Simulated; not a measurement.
# Defect calculation: Au on the Al site (Au_Al) in fcc Al

The numbers are results of PBE, PAW (plane waves to 420 eV), not measurements. Set-up: 108-site cell; 4×4×4 shifted k-points; start: the Al site; no spin–orbit coupling; not converged in cell size; the relaxation kept the symmetry of the starting site.

Neighbours after relaxation, in Å: of the Au atom: Al 2.87, Al 2.87, Al 2.87, Al 2.87, Al 2.87, Al 2.87, Al 2.87, Al 2.87 (the shell may go on).

Formation energies E_f are those of the neutral cell. Chemical conditions: host crystal and elements as references (Δμ(Al) = 0.00 eV, Δμ(Au) = 0.00 eV; Au taken from its element, since no compound that bounds it was computed at this level; only phases computed here count, gases as isolated molecules at 0 K). Reference phases: Al: fcc Al, Au: fcc Au.

```csv
charge,moment (μB),point group,largest move off a lattice site (Å),"E_f, host crystal and elements as references (eV)"
0,not spin-polarised,Oh,0.01,-0.64
```

Point groups are those of the whole cell at tolerances of 0.03 and 0.1 Å ("near" where only the looser one holds); none is given for unsettled states.

All states together cost around 8 core-minutes (rough).
